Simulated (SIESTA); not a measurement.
SIESTA run on Ti₂Sn (P6_3/mmc, 6 atoms in the cell): self-consistent single point.

Level of theory: GGA PBEsol with spin-orbit coupling, numerical atomic orbitals DZP, PseudoDojo PBEsol fully relativistic norm-conserving potentials (rewritten from UPF to PSML) run with SIESTA.

```
CELL_PARAMETERS angstrom
      4.73535     0.00000     0.00000
     -2.36768     4.10093     0.00000
      0.00000     0.00000     5.61886
ATOMIC_POSITIONS crystal
  Ti 0.66667 0.33333 0.25000
  Ti 0.33333 0.66667 0.75000
  Ti 0.00000 0.00000 0.00000
  Ti 0.00000 0.00000 0.50000
  Sn 0.66667 0.33333 0.75000
  Sn 0.33333 0.66667 0.25000
```

Reference input (self-consistent single point, DFT, GGA PBEsol, numerical atomic orbitals DZP, PseudoDojo PBEsol standard norm-conserving potentials (rewritten from UPF to PSML)): XC.functional = GGA; XC.authors = PBEsol; potentials = PseudoDojo PBEsol standard; PAO.BasisSize = DZP; PAO.EnergyShift = 0.01 Ry; MeshCutoff = 350 Ry; kgrid.MonkhorstPack = 7 7 5; OccupationFunction = FD; ElectronicTemperature = 1160.45 K; MaxSCFIterations = 150; SCF.Mixer.Method = Pulay; SCF.Mixer.Weight = 0.25. This run's input differs from it in these lines:

```diff
@@ -1,2 +1,2 @@
-# files in the folder: Ti.psml Sn.psml (PseudoDojo PBEsol standard)
+# files in the folder: Ti.psml Sn.psml (PseudoDojo PBEsol fully relativistic)
 SystemName  Ti2Sn
@@ -38,2 +38,11 @@
 ElectronicTemperature        1160.45 K
+Spin                         spin-orbit
+%block DM.InitSpin
+  1 0.00 0.00 0.00
+  2 0.00 0.00 0.00
+  3 0.00 0.00 0.00
+  4 0.00 0.00 0.00
+  5 0.00 0.00 0.00
+  6 0.00 0.00 0.00
+%endblock DM.InitSpin
```

Output (repeated stretches shortened):

```
        iscf     Eharris(eV)        E_KS(eV)     FreeEng(eV)     dDmax    Ef(eV) dHmax(eV)
   scf:    1   -10692.422834   -10726.173116   -10726.279732  0.771784 -4.103475  7.040714
     spin moment: {S} , |S| = {   -0.00000   -0.00000   -0.00000 }     0.00000
   scf:    2   -10729.412508   -10729.056421   -10729.189735  0.093456 -4.659030  4.560229
     spin moment: {S} , |S| = {    0.00000    0.00000    0.00000 }     0.00000
   scf:    3   -10722.648944   -10728.222118   -10728.358557  0.101784 -4.886101  4.766245
     spin moment: {S} , |S| = {   -0.00000   -0.00000    0.00000 }     0.00000
   [... lines left out ...]
     spin moment: {S} , |S| = {    0.00000    0.00000   -0.00000 }     0.00000
   scf:    9   -10730.481217   -10730.481225   -10730.635447  0.001024 -4.990684  0.018326
     spin moment: {S} , |S| = {   -0.00000    0.00000    0.00000 }     0.00000
   scf:   10   -10730.481154   -10730.481198   -10730.635478  0.000227 -4.990987  0.000197
     spin moment: {S} , |S| = {    0.00000   -0.00000   -0.00000 }     0.00000
   scf:   11   -10730.481203   -10730.481200   -10730.635478  0.000011 -4.990995  0.000284
     spin moment: {S} , |S| = {   -0.00000    0.00000   -0.00000 }     0.00000
SCF Convergence by DM+H criterion
max |DM_out - DM_in|         :     0.0000106670
max |H_out - H_in|      (eV) :     0.0002842267
SCF cycle converged after 11 iterations

Using DM_out to compute the final energy and forces

siesta: E_KS(eV) =           -10730.4812

siesta: E_KS - E_eggbox =    -10730.4812

siesta: Atomic forces (eV/Ang):
     1   -0.000106    0.000062   -0.000002
     2    0.000106   -0.000062    0.000002
     3   -0.000000    0.000000    0.000020
     4   -0.000000    0.000000   -0.000020
     5   -0.000070    0.000041    0.000006
     6    0.000070   -0.000041   -0.000006
   Tot    0.000000    0.000000    0.000000
   Max    0.000106
   Res    0.000050    sqrt( Sum f_i^2 / 3N )
   Max    0.000106    constrained

   [... lines left out ...]
siesta: FreeEng =    -10730.635478
   [... lines left out ...]
siesta:     0.021041    0.000071   -0.000000
siesta:     0.000071    0.021123   -0.000000
siesta:    -0.000000   -0.000000    0.028224

siesta: Cell volume =        109.114626 Ang**3

siesta: Pressure (static):
siesta:                Solid            Molecule  Units
siesta:          -0.00025554         -0.00025552  Ry/Bohr**3
siesta:          -0.02346240         -0.02346059  eV/Ang**3
siesta:         -37.59090998        -37.58800713  kBar
```

The run converged in 11 iterations. Against the reference run the pressure hardly changes (-3.72 to -3.76 GPa). Ti₂Sn is a metal: the spacing of 0.115 eV between the levels around the Fermi energy in both runs comes from the coarse k-mesh and is no band gap.

The starting cell comes from a database of computed structures (which also holds hypothetical and non-ambient phases and stackings), without a prior relaxation at this level. Values carry the incompleteness of an atom-centred basis. With a pressure of about -4 GPa the cell is away from its equilibrium volume at this level.

Cost on one core of a shared machine: roughly 5 min.
